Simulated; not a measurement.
In a bare RuAl wire along [100], square section, 18 atoms a period, spin-degenerate bands cross the Fermi level 15 times between Γ and the zone edge.

All values below come from PBE (plane waves to 420 eV, PAW). Mesh 1×1×20. No spin polarisation, so a magnetic state wasn't tested. It repeats along c; a and b span vacuum. An idealised model, cut from the bulk lattice. Symmetry and one short period hold its shape; lower forms weren't sought.

Question: What are the conductance and the two-terminal resistance of a perfect, endless piece?

Answer: Each crossing on the half of the zone with k > 0 has a partner at −k, so it gives one mode in each direction. Counting spin there are 30 modes, each carrying e²/h = 38.74 μS. G = 30 × 38.74 = 1162.2 μS and R = 1/G = 0.86 kΩ, whatever the length. Scattering by phonons, roughness and contacts can only raise R.
